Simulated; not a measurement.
Competing configurations of interstitial Ga in an ordered model of crystalline InGaZnO4 (ordered Ga and Zn layers), charge +3, each relaxed. Neighbours of the defect centre in Å:

A. started at void with 3O nearest, no. 2: O 1.83, O 1.83, O 1.92, O 1.92
B. started at void with 3O2Zn nearest: O 1.88, O 1.89, O 1.90, O 1.90, Zn 2.54, Zn 2.54

Calculation: PBE, PAW (plane waves to 420 eV). Details: 189-site cell; 2×2×1 Γ-centred k-points; host gap 1.11 eV; charged states image-corrected; no spin–orbit coupling; finite-size errors of tenths of an eV; flagged in the runs: for some of the defects a doubtful potential alignment, a host whose relaxation on this sampling wasn't shown to rest, a strain field that reaches the edge of the cell, host ions not shown at rest.

B is the lowest of those found; A lies 0.85 eV above it.
